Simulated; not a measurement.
Defect migration in BeS (F-43m): interstitial Cu, charge state +1. The step: Cu moves alone to another site; the atom moves 2.11 Å along (-0.25, 0.25, 0.25) of the unit cell; the moving atom starts with neighbours 4 Be at 2.25; 6 S at 2.48 Å and ends with 6 Be at 2.51; 4 S at 2.22 Å. DFT values are from the program (plane-wave PAW, 420 eV unless said) in a cell of 64 host sites, spin-restricted, static, with no finite-size correction. The charge state is imposed; whether it is stable for some Fermi level was not computed. Sites that were not tried may lie lower. For the PBE band: the check of the saddle point's order was inconclusive, and it lies on a symmetry element of the cell, where a band can be held.

```tsv
Level	Forward barrier (eV)	Cost of the band or of the saddle's single point
CHGNet universal potential (has no charge state), its own band	0.39	-
PBE, a 2×2×2 k-point mesh shifted by half a step, band relaxed	0.28	roughly 70 core-minutes
r2SCAN at 500 eV, a 2×2×2 k-point mesh shifted by half a step, same geometries	0.26	very roughly 2.6 core-minutes
```

The program is a quantum-chemistry and plane-wave code.
